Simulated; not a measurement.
The parent structure is BaF2 (space group P6_3/mmc, No. 194; a = 4.358 Å, c = 5.996 Å; a cell from a computed database, its experimental status unchecked). Axes: x lies along a and z along c of the hexagonal cell.

All numbers come from PBEsol (PAW; 420 eV plane waves; spin-orbit coupling left out).

Before the change:

```
Item                                   Value
---------------------  ---------------------
Smallest direct gap                  6.17 eV
Pressure                            0.0 kbar
Valence-band top at Γ  0.00, -0.27, -0.27 eV
```

Modification: tensor shear ε_xy = +3.48 % (engineering shear γ = 0.0696); the atoms relax in the strained cell.

Task: How does this affect the smallest direct gap, pressure and valence-band top at Γ?

Result: The smallest direct gap goes up by 0.175 eV (6.17 eV → 6.35 eV); the pressure (mean of the normal stresses, compression positive) goes from zero to 5.8 kbar; the valence-band top at Γ (three highest levels, from the VBM) becomes 0.00, -0.16, -0.29 eV (base: 0.00, -0.27, -0.27 eV).

No phonon test of stability was made. Under tensor shear ε_xy = +3.48 % the cell ends below the base's energy or with stress of the wrong sign: the atoms slid into a distortion or the cell is elastically unstable, so the base is not a stable minimum at this level.
